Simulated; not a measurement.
Band offset of BeTe/CdS (110) on BeTe by the potential line-up, from a (110) superlattice of 7 layers of BeTe and 7 of CdS (both in the zinc blende type), in-plane lattice that of BeTe; the cell holds Be7Te7Cd7S7 (CdS held in this type, which need not be the stable form). Offsets are the edge of CdS less that of BeTe.

Levels used, each named beside its values: PBE (plane waves to 420 eV, PAW); HSE06 (plane waves to 420 eV, PAW); HSE06 with spin-orbit coupling (plane waves to 420 eV, PAW). Geometries and values that name no level are of the first. Values not marked SOC have no spin–orbit coupling. Its k-point mesh 6×4×1, Fermi–Dirac width 0.01 eV. HSE06 ran on meshes of its own (5×4×5, 4×3×1); its edges and gaps are taken over the mesh and over extra points off it, mostly where PBE has its edges.

```csv
quantity (eV),BeTe,CdS
valence edge over the bulk's mean potential (HSE06),0.481,0.755
conduction edge over the same (HSE06),3.182,2.700
```

In the superlattice the mean electrostatic potential energy in CdS lies -1.280 eV against that in BeTe (PBE).

**Question.** Work out the offsets and the type of alignment.

**Answer.** Valence: 0.755 − (0.481) + (-1.280) = -1.01 eV. Conduction: 2.700 − (3.182) + (-1.280) = -1.76 eV. The junction is type II (staggered).
